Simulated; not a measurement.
## C: energy against volume

C (diamond, Fd-3m, 5.610 Å³/atom at rest, cube axes along x, y and z) under an equal strain ε along all three axes. PBEsol in a plane-wave DFT program (PAW, default set), 420 eV, 16×16×16 Γ-centred mesh, Fermi-Dirac smearing 0.05 eV; ions are relaxed within the symmetry of each cell.

Here V stands for volume and E for E less E0.

```
volume (Å³/atom)  E less E0 (meV/atom)  pressure (GPa)
----------------  --------------------  --------------
5.120                                ?               ?
5.280                            29.93           30.46
5.362                            16.60           22.17
5.444                             7.29           14.34
5.527                             1.79            6.96
5.610                             0.00            0.00
5.695                             1.72           -6.54
5.780                             6.87          -12.71
5.867                            15.27          -18.50
5.954                            26.86          -23.95
```

**Question.** Using the third-order Birch-Murnaghan form, a cubic in V^(-2/3), estimate the missing E at V = 5.120 from the other rows, showing the fit.

**Answer.** With u = V^(-2/3) - 0.317, the rows have u = 0.012795, 0.009424, 0.006138, 0.002895, -0.000268, -0.003428, -0.006510, -0.009587, -0.012589. Least squares gives E = 0.025 + 108.25·u + 176117·u² - 141753·u³. Residuals (row less fit): -0.016, 0.032, -0.002, -0.021, -0.009, -0.009, 0.047, -0.029, 0.003; standard error 0.031 (degrees of freedom: 5). Its minimum lies at u = -0.000307, so V0 = (0.316693)^(-3/2) = 5.611. There d²E/du² = 352500 and d³E/du³ = -850500, so B0 = (4/9) × 5.611^(-7/3) × 352500 × 0.160218 = 449 GPa (the last factor turns the table's units into GPa). At the withheld row, u = 0.019630, so E = 0.025 + 108.25 × 0.019630 + 176117 × 0.019630² - 141753 × 0.019630³ = 68.942 meV/atom. The calculation gives 69.19 meV/atom, 0.248 meV/atom above the prediction (0.4 % of the range of E in the table). The row lies outside the fitted rows, so this is an extrapolation. From the scatter of the fitted rows alone, a prediction at this place has a standard error of 0.151 meV/atom, so the miss is 1.6 times that.

Other structures, which can take over under pressure, weren't tried. Rows are the converged runs of the series near zero and its far end; series whose fitted rows scatter by over a few per cent of the range, as at a crossing or softening among them, aren't shown in this form.
